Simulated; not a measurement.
ZnSnO3, response to strain

The reference is ZnSnO3 (space group R3c, No. 161).

```yaml
crystal:
  lattice:
    - [2.67093, 1.54206, 4.73645]
    - [-2.67093, 1.54206, 4.73645]
    - [0.00000, -3.08413, 4.73645]
  atoms:
    - { symbol: Zn, position: [0.29375, 0.29375, 0.29375] }
    - { symbol: Zn, position: [0.79375, 0.79375, 0.79375] }
    - { symbol: Sn, position: [0.01220, 0.01220, 0.01220] }
    - { symbol: Sn, position: [0.51220, 0.51220, 0.51220] }
    - { symbol: O, position: [0.72372, 0.11700, 0.40362] }
    - { symbol: O, position: [0.40362, 0.72372, 0.11700] }
    - { symbol: O, position: [0.11700, 0.40362, 0.72372] }
    - { symbol: O, position: [0.90362, 0.61700, 0.22372] }
    - { symbol: O, position: [0.22372, 0.90362, 0.61700] }
    - { symbol: O, position: [0.61700, 0.22372, 0.90362] }
```

Cartesian axes are those of the cell as printed.

Strains are applied to the cell and any free atomic positions relax; under biaxial strain the out-of-plane vector relaxes too; under stress the whole cell relaxes.

Levels (PAW): PBE (420 eV, without spin-orbit coupling); PBEsol (420 eV, no spin-orbit coupling).

The base cell above is that of PBE; each level relaxes its own structures.

Notes on the quantities. energy relative to the base: free energy F.

```csv
case,"energy relative to the base, PBE","energy relative to the base, PBEsol"
"biaxial strain −1.06 %, plane normal [001], relaxed out of plane",+2.7 meV/atom,+2.8 meV/atom
"biaxial strain +2.82 %, plane normal [001], relaxed out of plane",+18 meV/atom,+19 meV/atom
isotropic strain −2.55 %,+39 meV/atom,+42 meV/atom
isotropic strain +3.23 %,+50 meV/atom,+54 meV/atom
uniaxial strain ε_yy = −2.87 %,+9.1 meV/atom,+9.5 meV/atom
uniaxial strain ε_zz = +0.62 %,+0.3 meV/atom,+0.3 meV/atom
"uniaxial stress, 3 GPa tension along z",+1.8 meV/atom,+1.7 meV/atom
"strain tensor (xx, yy, zz, yz, xz, xy) = (−0.60, +0.22, +1.56, −0.34, +0.04, −0.81) %",+2.7 meV/atom,+2.8 meV/atom
```

The two levels differ by at most about 4.0 meV/atom. They put the cases in the same order.

Beyond what the load breaks, stability against distortions was not tested.
